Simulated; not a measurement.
For Hf (Im-3m, No. 229, 1 atom in the cell; start COD 1522789; high-temperature phase), PBE-D3(BJ) (plane waves, PAW) gives:

- lattice constant a: 3.505 Å
- cohesive energy: 6.69 eV/atom

What does r²SCAN+rVV10 (plane waves, PAW) give for the same quantities?


- lattice constant a: 3.524 Å (grows by 0.5 %)
- cohesive energy: 6.47 eV/atom (falls by 0.22 eV/atom)

Changes are worked out from the printed values.

Unless a cell is named, each level is at its own relaxed cell (PBE-D3(BJ) 21.53, r²SCAN+rVV10 21.87 Å³/atom).

Levels without +SOC leave out spin–orbit coupling, which shifts energies and cells of such heavy elements.

Caveats: the relaxation could not lower the start's symmetry, so the cell can be a saddle point above a distorted one (PBE-D3(BJ), r²SCAN+rVV10). The program's density-functional and Hartree–Fock values are scalar-relativistic unless marked +SOC, with PAW data made under PBE.
